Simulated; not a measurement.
KNbO3: pressure −2 GPa

The reference is KNbO$_{3}$ in the cubic perovskite structure (space group Pm-3m, No. 221; a = 3.996 Å).

The change: hydrostatic tension (pressure −2 GPa).

Calculations: r2SCAN (plane waves to 500 eV, PAW, scalar-relativistic without spin-orbit coupling). k-mesh 8×8×8 (Γ-centred); smearing 0.05 eV (Fermi–Dirac).

```csv
quantity,base,changed,shift
volume per atom,12.76 Å³,12.90 Å³,+0.135 Å³
density,4.68 g/cm³,4.63 g/cm³,-0.05 g/cm³
enthalpy H = E + PV relative to the base's energy,–,-0.16 eV/atom,–
band gap,1.95 eV,1.92 eV,-0.03 eV
gap character,"indirect, R → Γ","indirect, R → Γ",–
smallest direct gap,2.63 eV,2.61 eV,-0.02 eV
width of the top valence band,1.10 eV,1.09 eV,-0.01 eV
```

Cost of the whole job for the changed cell (relaxation, final SCF and bands): roughly 50 core-seconds.

Load acts through the strain it causes; cell and atoms are relaxed under it. Whether these cells are dynamically stable was not tested. Many cubic perovskites are stable only at high temperature; tilts and polar distortions were not tested. This is not the structure that KNbO3 has at room temperature and ambient pressure.

The program is a code for electronic structure.
